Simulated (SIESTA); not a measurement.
Band structure of LaB6 (P1, 7 atoms in the cell).

```yaml
crystal:
  lattice:
    - [4.15261, 0.00000, 0.00000]
    - [0.00000, 4.15261, 0.00000]
    - [0.00000, 0.00000, 4.15261]
  atoms:
    - { symbol: La, position: [0.99806, 0.99790, 0.00376] }
    - { symbol: B, position: [0.79995, 0.50165, 0.50041] }
    - { symbol: B, position: [0.19945, 0.50018, 0.49502] }
    - { symbol: B, position: [0.49983, 0.79580, 0.50063] }
    - { symbol: B, position: [0.50505, 0.19858, 0.50001] }
    - { symbol: B, position: [0.49532, 0.50294, 0.80185] }
    - { symbol: B, position: [0.50234, 0.50294, 0.19831] }
```

Method: GGA PBE, numerical atomic orbitals DZP, PseudoDojo PBE standard norm-conserving potentials (rewritten from UPF to PSML) run with SIESTA.

Settings: XC.functional = GGA; XC.authors = PBE; potentials = PseudoDojo PBE standard; PAO.BasisSize = DZP; PAO.EnergyShift = 0.005 Ry; MeshCutoff = 350 Ry; kgrid.MonkhorstPack = 6 6 6; OccupationFunction = FD; ElectronicTemperature = 580.23 K; MaxSCFIterations = 150; SCF.Mixer.Method = Pulay; SCF.Mixer.Weight = 0.1; SCF.Mixer.History = 6; SCF.DM.Tolerance = 1.0E-05.

The starting cell comes from a database of computed structures (which also holds hypothetical and non-ambient phases and stackings), without a prior relaxation at this level. Its atoms were displaced at random from the sites of space group no. 221. Values carry the incompleteness of an atom-centred basis.

Levels in eV from the Fermi level, bands 11 to 16:
```csv
point,11,12,13,14,15,16
Γ,-7.11,-2.15,-2.13,-2.09,0.94,0.97
X,-3.54,-3.52,-3.31,-2.88,-1.41,1.14
M,-4.72,-4.67,-3.04,-2.94,1.83,1.89
R,-4.96,-2.67,-2.60,-2.48,3.64,3.64
```

Bands cross the Fermi level along this path, so the cell is metallic at this level.

Higher empty bands are left out: an atom-centred basis made for the valence describes them poorly.
